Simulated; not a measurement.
## KTaO3, response to strain

Take KTaO$_{3}$ in the cubic perovskite structure (space group Pm-3m, No. 221; a = 3.9853 Å) as the base.

Strains are applied to the cell. The cubic symmetry is kept, so all atoms stay on their ideal sites and polar off-centring is excluded.

Method: PBEsol, PAW, 420 eV (scalar-relativistic without spin-orbit coupling).

Candidates:
(a) isotropic strain +2.40 %
(b) isotropic strain +1.80 %
(c) isotropic strain +1.20 %

For the base:

* **Band gap**: 2.14 eV

Question: Order them by band gap, lowest first.

Answer: (a) isotropic strain +2.40 % (1.98 eV), (b) isotropic strain +1.80 % (2.02 eV), (c) isotropic strain +1.20 % (2.06 eV)

With Ta present, leaving out spin-orbit coupling can change the band edges. Whether these cells are dynamically stable was not tested.
